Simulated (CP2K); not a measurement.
CP2K 2026.2, DFT, PBE, Gaussian and plane waves, DZVP-MOLOPT bases, GTH-PBE potentials: diamond-structure Si with 2 Ge on Si sites, atoms displaced (Si22Ge2), unrelaxed at the host's lattice constant, 24 atoms. Basis and mesh were picked for this test and aren't claimed converged.

| Property | Result |
|---|---|
| cell | 11.52, 7.68, 7.68 Å; 60, 60, 60° |
| distance to the nearest atom | 2.27 to 2.34 Å |
| SCF method | diagonalisation with mixing (no OT or OUTER_SCF section) |
| task | scf |
| basis | Si=DZVP-MOLOPT-SR-GTH-q4 Ge=DZVP-MOLOPT-SR-GTH-q4 |
| GLOBAL/RUN_TYPE | ENERGY_FORCE |
| GLOBAL/PRINT_LEVEL | LOW |
| QS/METHOD | GPW |
| QS/EPS_DEFAULT | 1e-12 |
| MGRID/CUTOFF | 280 Ry |
| MGRID/REL_CUTOFF | 50 Ry |
| SCF/SCF_GUESS | ATOMIC |
| SCF/EPS_SCF | 1e-06 |
| SCF/MAX_SCF | 150 |
| SCF/DIAGONALIZATION/ALGORITHM | STANDARD |
| SCF/MIXING/METHOD | BROYDEN_MIXING |
| SCF/MIXING/ALPHA | 0.4 |
| SCF/MIXING/NBUFFER | 8 |
| SCF/ADDED_MOS | 11 |
| SCF/SMEAR/METHOD | FERMI_DIRAC |
| SCF/SMEAR/ELECTRONIC_TEMPERATURE | [K] 300 |
| KPOINTS/SCHEME | MONKHORST-PACK 2 2 2 |
| KPOINTS/GAMMA_CENTERED | T |
| GLOBAL/PREFERRED_DIAG_LIBRARY | ELPA (default) |
| SCF/MIXING/BETA | 0.5 (default) |
| MGRID/NGRIDS | 4 (default) |
| basis functions | 312 |

Machine A. Hardware: Intel Xeon 6 (Granite Rapids), 96 cores on 1 socket, 2 hardware threads a core, 3 L3 cache groups, 3 NUMA nodes.

Machine B. It runs on a single node (AMD EPYC (Zen 5), 96 cores on 1 socket, no SMT, 12 L3 cache groups).

Wall times, medians of two to five repeats, each run alone on the node (launch to exit). Processes are pinned to neighbouring cores unless said otherwise. Build: conda-forge: MPICH, OpenMP, OpenBLAS, FFTW, ScaLAPACK, ELPA, COSMA, DBCSR on BLAS. Other compilers and libraries give other times. Scratch files lie in a memory file system.

On machine A:

```json
[
 {"run": "16 ranks", "wall time on A": "5.9 s"},
 {"run": "1 rank", "wall time on A": "53 s"},
 {"run": "8 ranks", "wall time on A": "9.5 s"},
 {"run": "4 ranks", "wall time on A": "16 s"},
 {"run": "48 ranks", "wall time on A": "4.0 s"},
 {"run": "64 ranks", "wall time on A": "3.8 s"},
 {"run": "2 ranks", "wall time on A": "29 s"},
 {"run": "32 ranks", "wall time on A": "4.4 s"}
]
```

Question: How long do the same runs take on the second machine?

Answer: 
| run | A | B | B over A |
|---|---|---|---|
| 16 ranks | 5.9 s | 4.4 s | 0.75 |
| 1 rank | 53 s | 36 s | 0.67 |
| 8 ranks | 9.5 s | 7.0 s | 0.74 |
| 4 ranks | 16 s | 11 s | 0.69 |
| 48 ranks | 4.0 s | 3.3 s | 0.83 |
| 64 ranks | 3.8 s | 3.4 s | 0.89 |
| 2 ranks | 29 s | 20 s | 0.69 |
| 32 ranks | 4.4 s | 3.3 s | 0.76 |

B takes 0.67 to 0.89 times the time of A. The shortest run is 64 ranks on A and 48 ranks on B, though on at least one machine the two are level within 8 % or the scatter of repeats.
